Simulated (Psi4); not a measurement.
Psi4 1.11, BP86/def2-svp: Al(Me)2(NEtMe) (CC[N](C)[Al]([CH3])[CH3]), 21 atoms. The geometry is a generated start, not checked to be a minimum at this level.

| Item | Result |
|---|---|
| task | energy |
| method | bp86 |
| basis | def2-svp |
| memory | 3 GB |
| maxiter | 100 |
| keys of the molecule block | symmetry c1 |
| scf_type | df (default) |
| guess | auto, which took SAD (default) |
| scf_initial_accelerator | adiis (default) |
| e_convergence | 1e-06 (default) |
| d_convergence | 1e-06 (default) |
| dft_radial_points | 75 (default) |
| dft_spherical_points | 302 (default) |
| basis functions | 172 |
| grid points | 445197 |

```xyz
21

Al     0.9010    -0.5447     0.6897
C      2.5667     0.2056    -0.1152
H      3.3252    -0.5732    -0.2411
H      3.0255     0.9743     0.5143
H      2.4004     0.6583    -1.0965
C      0.9113    -1.9316     2.1227
H      0.3081    -2.8124     1.8851
H      0.5284    -1.5465     3.0733
H      1.9293    -2.2856     2.3120
N     -0.6898     0.0798     0.0994
C     -1.9304    -0.6724     0.1049
C     -0.8093     1.4114    -0.4604
C     -1.0099     1.4410    -1.9780
H     -2.2707    -0.9190    -0.9076
H     -2.7322    -0.1171     0.6069
H     -1.7647    -1.6071     0.6430
H     -1.6405     1.9509     0.0204
H      0.1194     1.9431    -0.2196
H     -1.9592     0.9888    -2.2543
H     -1.0001     2.4683    -2.3346
H     -0.2083     0.8881    -2.4644
```

One run each on 2 threads. Values of diis_max_vecs tried: 3, 6, 10 (default), 20.

How does the count of SCF iterations change with diis_max_vecs, and where is it least?

Fewest SCF iterations, within one of each other: 6 with 10, 10 (default) with 10, 20 with 10. The count rises to 21 at 3. All converge to one solution.

| diis_max_vecs | SCF iterations | end |
|---|---|---|
| 3 | 21 | same solution |
| 6 | 10 | same solution |
| 10 (default) | 10 | same solution |
| 20 | 10 | same solution |
